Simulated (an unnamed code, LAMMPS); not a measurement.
**Crystalline Si, 1000 atoms, one frame of classical dynamics at 450 K, cell scaled from the potential's lattice parameter to the PBE one and held**

Cell 27.35 × 27.35 × 27.35 Å, Si1000, 1000 atoms. Prepared with modified Tersoff potential of Kumagai et al. (Si.tersoff.mod) in LAMMPS: 30 ps at 450 K at fixed volume, last frame. 

Method: PBE, support functions at accuracy medium on the grid of 420 eV (PAW; the unnamed code).

Basis: localised support functions (accuracy medium) on a full density matrix. k-points: zone centre alone; occupations: Fermi-Dirac, 0.039 eV; spin polarisation not allowed. Scalar-relativistic, no spin-orbit coupling.

- energy of this one frame (with the electrons' smearing term) over the static perfect crystal, per atom: 42 meV/atom
- Kohn-Sham gap of the cell on its k-mesh: 0.50 eV
- coordination (neighbours within 2.779 Å): 100.0 % 4-fold
- Si-Si bonds, mean ± spread: 2.372 ± 0.057 Å
- bond angles, mean ± spread: 109.4° ± 3.4°
- pressure (static part): 0.25 GPa
- cost of the final run: roughly 70 core-minutes, 12 SCF iterations, 19 GiB
